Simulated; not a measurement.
# Several settings converged on CrNi3 (P4mm, 4 atoms in the cell)

```
CELL_PARAMETERS angstrom
      3.55519     0.00000     0.00000
      0.00000     3.55519     0.00000
      0.00000     0.00000     3.55519
ATOMIC_POSITIONS crystal
  Cr 0.00000 0.00000 0.01406
  Ni 0.00000 0.50000 0.50000
  Ni 0.50000 0.00000 0.50000
  Ni 0.50000 0.50000 0.00000
```
Moments meant for the start (each program seeds them in its own way; μB, in the order of the atoms Cr Ni Ni Ni): 3.0 0.0 0.0 0.0.

Base method: PBEsol, default PAW files made with PBE (plane waves).

Base settings: basis.ecutwfc = 420 eV; kpoints.mp_grid.grid = 5 5 5; hamiltonian.xc = pbesol; hamiltonian.pseudopotentials = {kind: paw} (the program's default PAW files); magnetization.spin_polarized = true; scf.occupations.method = gaussian; scf.occupations.width = 0.1 eV.

The count of work is k-points × plane waves × bands × iterations; it is no time. 

**The cutoff for other potential files**

Level: DFT, PBEsol, plane waves, harder PAW files (source: dft) made with PBE.

In this ladder: hamiltonian.pseudopotentials = {kind: paw, source: dft}.

The second cell is the first with its lattice scaled by 0.98.

The mesh stays at the base's, so the ladder's end is converged at best in this setting alone.

The first pressure column holds the program's estimate of the finite-basis (Pulay) stress, which hides part of the cutoff error; the other is without it.

Only quantities that move along the ladder and can be compared are tabulated.

```csv
basis.ecutwfc,free energy less the last step's (meV/atom),energy of the compressed cell less the first (meV/atom),pressure (GPa),pressure without the Pulay estimate (GPa),largest difference of a force vector from the last step's (eV/Å),count of work / last
420 eV,7694.57,57.86,-0.40,-564.60,0.362,0.11
510 eV,1409.64,-16.02,-14.85,-139.25,0.214,0.14
650 eV,90.15,-17.03,-10.03,-22.28,0.012,0.21
790 eV,3.32,-18.25,-10.33,-10.88,0.001,0.28
930 eV,0.62,-18.25,-10.32,-10.34,0.000,0.36
1115 eV,0.40,-18.27,-10.33,-10.34,0.000,0.46
1395 eV,0.15,-18.27,-10.33,-10.33,0.000,0.65
1860 eV,0.00,-18.27,-10.33,-10.33,0.000,1.0
```

Coarsest basis.ecutwfc that holds the pressure within 0.05 GPa of the last step, with all finer ones: 790 eV, at 0.28 of the last step's count of work; the step before is off by 0.30 GPa.

Coarsest basis.ecutwfc that holds the pressure without the Pulay estimate within 1 GPa of the last step, with all finer ones: 790 eV, at 0.28 of the last step's count of work; the step before is off by 12 GPa.

Coarsest basis.ecutwfc that holds the forces within 0.01 eV/Å of the last step, with all finer ones: 790 eV, at 0.28 of the last step's count of work; the step before is off by 0.012 eV/Å.

The energy difference between the two cells stays within 1 meV/atom of the last step's from 790 eV on, the total only from 930 eV on: much of the error is common to both cells and cancels.

At the lowest cutoff the pressure without the Pulay estimate lies 554 GPa under the last step's, the usual sign of Pulay stress in an incomplete plane-wave basis.

**The density cutoff**

The second cell is the first with its lattice scaled by 0.98.

The mesh stays at the base's, so the ladder's end is converged at best in this setting alone.

Only quantities that move along the ladder and can be compared are tabulated.

```csv
basis.ecutrho_ratio,free energy less the last step's (meV/atom),energy of the compressed cell less the first (meV/atom),pressure (GPa)
2,-6.28,-19.27,-9.64
3,-0.10,-18.11,-10.28
4,0.00,-18.11,-10.29
5,0.00,-18.11,-10.29
6,0.00,-18.11,-10.29
8,0.00,-18.11,-10.29
10,0.00,-18.11,-10.29
12,0.00,-18.11,-10.29
16,0.00,-18.11,-10.29
```

Coarsest basis.ecutrho_ratio that holds the free energy within 5 meV/atom of the last step, with all finer ones: 3; the step before is off by 6.3 meV/atom.

Coarsest basis.ecutrho_ratio that holds the pressure within 0.2 GPa of the last step, with all finer ones: 3; the step before is off by 0.65 GPa.

Coarsest basis.ecutrho_ratio that holds the energy of the compressed cell less the first within 1 meV/atom of the last step, with all finer ones: 3; the step before is off by 1.2 meV/atom.

**The relaxed cell against the cutoff**

On CrNi3 (Pm-3m, 4 atoms in the cell): atoms on their sites.

In this ladder: relax = cell and atoms.

The mesh stays at the base's, so the ladder's end is converged at best in this setting alone.

Only quantities that move along the ladder and can be compared are tabulated.

| basis.ecutwfc | relaxed volume (Å³/atom) | relaxation steps |
|---|---|---|
| 295 eV | 10.857 | 15 |
| 355 eV | 10.676 | 10 |
| 420 eV | 10.671 | 5 |
| 505 eV | 10.671 | 5 |
| 630 eV | 10.670 | 5 |
| 840 eV | 10.670 | 5 |

Coarsest basis.ecutwfc that holds the relaxed volume within 0.021 Å³/atom of the last step, with all finer ones: 355 eV; the step before is off by 0.19 Å³/atom.

At the lowest cutoff the cell relaxes to a volume 1.8 % larger than at the highest. The program relaxes on a stress corrected for the finite basis.

On the base run: the starting cell comes from a database of computed structures (which also holds hypothetical and non-ambient phases and stackings), without a prior relaxation at this level. Its lattice was rescaled by up to half a per cent. One atom was moved a little off its site on purpose. Only Cr was given a starting moment; Ni can carry moments too, parallel or opposed to that of Cr, and these orders were not compared. Without a gap this mesh is coarse (it stands for a supercell whose shortest vector is 18 Å).

Left out of this page: 2 runs of the series failed or unconverged.

Keys are those of the program.
